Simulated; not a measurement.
We consider spinel CdAl2O4, described by dielectric-dependent PBE hybrid (plane waves, PAW).

Run with plane-wave cutoff 460 eV, 6×6×6 k mesh, Fermi–Dirac smearing 0.01 eV, scalar-relativistic PAW data made under PBE.

Cell (measured lattice):

```xyz
14
Lattice="0.0000 4.1775 4.1775 4.1775 0.0000 4.1775 4.1775 4.1775 0.0000" Properties=species:S:1:pos:R:3 pbc="T T T"
Al     3.1331     5.2219     3.1331
Al     5.2219     3.1331     3.1331
Al     3.1331     3.1331     5.2219
Al     5.2219     5.2219     5.2219
Cd     0.0000     0.0000     0.0000
Cd     2.0888     2.0888     2.0888
O      5.0559     3.2991     5.0559
O      7.1446     5.3879     5.3879
O      5.0559     5.0559     3.2991
O      5.3879     7.1446     5.3879
O      3.2991     3.2991     3.2991
O      7.1446     7.1446     7.1446
O      3.2991     5.0559     5.0559
O      5.3879     5.3879     7.1446
```

What does this level give for the band gap?


- band gap: 5.47 eV

Note: cell and atoms aren't relaxed at this level (largest force component 0.06 eV/Å, pressure 0.2 GPa).

Spin–orbit coupling is not included.

Static lattice: no zero-point or thermal effects.
